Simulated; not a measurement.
Consider Sb₂Te₃ in the Bi2Te3 type structure (space group R-3m, No. 166; a = 4.276 Å, c = 29.825 Å (hexagonal axes)).

(Cell as relaxed with PBE-D3(BJ).)

Levels (PAW): PBE-D3(BJ) (420 eV, scalar-relativistic without spin-orbit coupling); r2SCAN+rVV10 (500 eV, no spin-orbit coupling).

Each level relaxes its own structure.

```tsv
base	PBE-D3(BJ)	r2SCAN+rVV10
volume per atom	31.49 Å³	32.80 Å³
lattice parameter a	4.276 Å	4.286 Å
```

Perturbation: a hydrostatic pressure of 1.5 GPa.

| quantity | PBE-D3(BJ) | r2SCAN+rVV10 |
|---|---|---|
| c/a ratio | 6.945 | 7.099 |
| volume per atom | 30.46 Å³ | 31.47 Å³ |

PBE-D3(BJ)'s c/a ratio lies 0.154 below r2SCAN+rVV10's; PBE-D3(BJ)'s volume per atom lies 1.004 Å³ below r2SCAN+rVV10's (3.2 %). Neither level is exact; r2SCAN+rVV10 is the comparison here, not a measurement.

Load acts through the strain it causes; cell and atoms are relaxed under it. No phonon test of stability was made. All final runs are without spin polarisation.
